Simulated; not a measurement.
Step 1 of the relaxation of F interstitial in hcp Ru, charge 0: positions (Å) and forces (eV/Å). The numbers are results of PBE, PAW (plane waves to 420 eV), not measurements. 4×4×4 shifted k-points, no spin polarisation. The relaxation began from host sites. No random moves were made, so the site's symmetry is held. Other starts of this defect can end lower.

```
49
Lattice="8.1642 0.0000 0.0000 0.0000 9.4272 0.0000 0.0000 0.0000 8.5861" Properties=species:S:1:pos:R:3:forces:R:3 pbc="T T T"
Ru     0.0000     1.5707     1.0733   -0.4994    0.2459    0.1578
Ru     0.0000     3.1429     3.2198    0.0021   -0.0153    0.0153
Ru     1.3607     0.7861     3.2198   -0.0522    0.0127    0.3603
Ru     1.3607     3.9275     1.0733    0.0428   -0.0659   -0.0151
Ru     0.0000     1.5707     5.3663    0.0524   -0.0264    0.1008
Ru     0.0000     3.1429     7.5128    0.1182   -0.0693   -0.0411
Ru     1.3607     0.7861     7.5128   -4.9201    2.7927   -3.8023
Ru     1.3607     3.9275     5.3663    0.0134    0.0132   -0.0171
Ru     0.0000     6.2843     1.0733    0.1182    0.0693    0.0411
Ru     0.0000     7.8565     3.2198    0.0524    0.0264   -0.1008
Ru     1.3607     5.4997     3.2198    0.0134   -0.0132    0.0171
Ru     1.3607     8.6411     1.0733   -4.9201   -2.7927    3.8023
Ru     0.0000     6.2843     5.3663    0.0021    0.0153   -0.0153
Ru     0.0000     7.8565     7.5128   -0.4994   -0.2459   -0.1578
Ru     1.3607     5.4997     7.5128    0.0428    0.0659    0.0151
Ru     1.3607     8.6411     5.3663   -0.0522   -0.0127   -0.3603
Ru     2.7214     1.5707     1.0733    0.0000    5.6517    3.8220
Ru     2.7214     3.1429     3.2198    0.0000   -0.0541   -0.0805
Ru     4.0821     0.7861     3.2198    0.0522    0.0127    0.3603
Ru     4.0821     3.9275     1.0733   -0.0428   -0.0659   -0.0151
Ru     2.7214     1.5707     5.3663    0.0000    0.0870   -0.3391
Ru     2.7214     3.1429     7.5128    0.0000    0.4814   -0.1754
Ru     4.0821     0.7861     7.5128    4.9201    2.7927   -3.8023
Ru     4.0821     3.9275     5.3663   -0.0134    0.0132   -0.0171
Ru     2.7214     6.2843     1.0733    0.0000   -0.4814    0.1754
Ru     2.7214     7.8565     3.2198    0.0000   -0.0870    0.3391
Ru     4.0821     5.4997     3.2198   -0.0134   -0.0132    0.0171
Ru     4.0821     8.6411     1.0733    4.9201   -2.7927    3.8023
Ru     2.7214     6.2843     5.3663    0.0000    0.0541    0.0805
Ru     2.7214     7.8565     7.5128    0.0000   -5.6517   -3.8220
Ru     4.0821     5.4997     7.5128   -0.0428    0.0659    0.0151
Ru     4.0821     8.6411     5.3663    0.0522   -0.0127   -0.3603
Ru     5.4428     1.5707     1.0733    0.4994    0.2459    0.1578
Ru     5.4428     3.1429     3.2198   -0.0021   -0.0153    0.0153
Ru     6.8035     0.7861     3.2198    0.0000   -0.0158    0.0007
Ru     6.8035     3.9275     1.0733    0.0000    0.0408   -0.0148
Ru     5.4428     1.5707     5.3663   -0.0524   -0.0264    0.1008
Ru     5.4428     3.1429     7.5128   -0.1182   -0.0693   -0.0411
Ru     6.8035     0.7861     7.5128    0.0000   -0.0421   -0.0563
Ru     6.8035     3.9275     5.3663    0.0000    0.0008   -0.0386
Ru     5.4428     6.2843     1.0733   -0.1182    0.0693    0.0411
Ru     5.4428     7.8565     3.2198   -0.0524    0.0264   -0.1008
Ru     6.8035     5.4997     3.2198    0.0000   -0.0008    0.0386
Ru     6.8035     8.6411     1.0733    0.0000    0.0421    0.0563
Ru     5.4428     6.2843     5.3663   -0.0021    0.0153   -0.0153
Ru     5.4428     7.8565     7.5128    0.4994   -0.2459   -0.1578
Ru     6.8035     5.4997     7.5128    0.0000   -0.0408    0.0148
Ru     6.8035     8.6411     5.3663    0.0000    0.0158   -0.0007
F      2.7214     0.0000     0.0000    0.0000    0.0000    0.0000
```

The cell's energy here lies 4.30 eV above the relaxed end, reached after 6 steps.
